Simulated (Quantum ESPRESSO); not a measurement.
# Several settings converged on InN (R3m, 2 atoms in the cell)

```yaml
crystal:
  lattice:
    - [0.00000, 2.47755, 2.47755]
    - [2.47755, 0.00000, 2.47755]
    - [2.47755, 2.47755, 0.00000]
  atoms:
    - { symbol: In, position: [0.00583, 0.00583, 0.00583] }
    - { symbol: N, position: [0.25000, 0.25000, 0.25000] }
```

Base method: LDA (PZ), GBRV 1.5 ultrasoft (LDA) pseudopotentials (plane waves; Quantum ESPRESSO).

Base settings: ecutwfc = 40 Ry; ecutrho = 200 Ry; occupations = smearing; smearing = fermi-dirac; degauss = 0.00147 Ry; potentials = {In: in_lda_v1.4.uspp.F.UPF, N: n_lda_v1.2.uspp.F.UPF}; K_POINTS = automatic 9 9 9 0 0 0; conv_thr = 1e-10 Ry; mixing_beta = 0.5.

The count of work is k-points × plane waves × bands × iterations; it is no time. Core times come from one kind of shared machine, to one figure; runs under 30 s give none.

**Shifted k-point meshes**

Only quantities that move along the ladder and can be compared are tabulated.

| K_POINTS | free energy less the last step's (meV/atom) | count of work / last | core time / last (rough) |
|---|---|---|---|
| automatic 2 2 2 1 1 1 | 31.49 | 0.00089 | – |
| automatic 4 4 4 1 1 1 | 0.41 | 0.0054 | – |
| automatic 6 6 6 1 1 1 | 0.10 | 0.016 | – |
| automatic 8 8 8 1 1 1 | -0.02 | 0.037 | 0.04 |
| automatic 10 10 10 1 1 1 | -0.01 | 0.069 | 0.08 |
| automatic 12 12 12 1 1 1 | -0.01 | 0.12 | 0.1 |
| automatic 25 25 25 1 1 1 | 0.00 | 1.0 | 1 |

Coarsest K_POINTS that holds the free energy within 5 meV/atom of the last step, with all finer ones: automatic 4 4 4 1 1 1, at 0.0054 of the last step's count of work; the step before is off by 31 meV/atom.

**The k-point mesh at a smearing width of 0.3 eV**

In this ladder: degauss = 0.02205 Ry.

Only quantities that move along the ladder and can be compared are tabulated.

```tsv
K_POINTS	free energy less the last step's (meV/atom)	pressure (GPa)	count of work / last
automatic 4 4 4 0 0 0	20.88	-2.18	0.013
automatic 6 6 6 0 0 0	1.24	-2.38	0.031
automatic 9 9 9 0 0 0	0.06	-2.38	0.082
automatic 13 13 13 0 0 0	-0.03	-2.38	0.22
automatic 22 22 22 0 0 0	0.00	-2.38	1.0
```

Coarsest K_POINTS that holds the pressure within 0.05 GPa of the last step, with all finer ones: automatic 6 6 6 0 0 0, at 0.031 of the last step's count of work; the step before is off by 0.20 GPa.

Coarsest K_POINTS that holds the free energy within 0.5 meV/atom of the last step, with all finer ones: automatic 9 9 9 0 0 0, at 0.082 of the last step's count of work; the step before is off by 1.2 meV/atom.

On the base run: the starting cell has typed, rounded lattice constants, without a prior relaxation at this level. Its lattice was rescaled by up to half a per cent. One atom was moved a little off its site on purpose. The run gives no clean gap (levels at the Fermi energy touch, overlap or are partly filled at this smearing), which alone does not show that the compound is a metal.
